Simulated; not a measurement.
Start from HfO2 in the CdI2 type structure (space group P-3m1, No. 164; a = 3.2267 Å, c = 4.5570 Å; a hypothetical phase, not in the database extracts checked; layered, stacked along the Cartesian z axis).

Calculations: r2SCAN+rVV10 (PAW, without spin-orbit coupling), earlier PAW set.

Carriers are added at fixed cell with a uniform background, and the atoms are relaxed; all runs are without spin polarisation, so magnetic states of the doped cells were not tried; the Fermi–Dirac width is that of 300 K.

One change was made to it. Results:

The gap between the host's bands grows by 0.78 eV to 5.70 eV; the Fermi level relative to the doped band's edge (positive inside the band; to 0.05 eV) is +0.25 eV; the gap character changes from indirect, K–Γ (71 % along) → K to indirect, K–Γ (71 % along) → M.

Problem. Name the change that was made.
A. electrons 2.0×10^22 cm⁻³
B. holes 2.0×10^21 cm⁻³
C. holes 2.0×10^22 cm⁻³
D. electrons 2.0×10^21 cm⁻³

Solution. C, holes 2.0×10^22 cm⁻³. For comparison, the gap between the host's bands in the other runs: electrons 2.0×10^21 cm⁻³ gives 4.94 eV; electrons 2.0×10^22 cm⁻³ gives 4.37 eV; holes 2.0×10^21 cm⁻³ gives 5.02 eV.

Carriers are added with a uniform compensating background; total energy and stress of such cells depend on the potential's zero and are not compared; many-body gap narrowing is missing at this level. With Hf present, leaving out spin-orbit coupling can change the band edges. Whether these cells are dynamically stable was not tested.
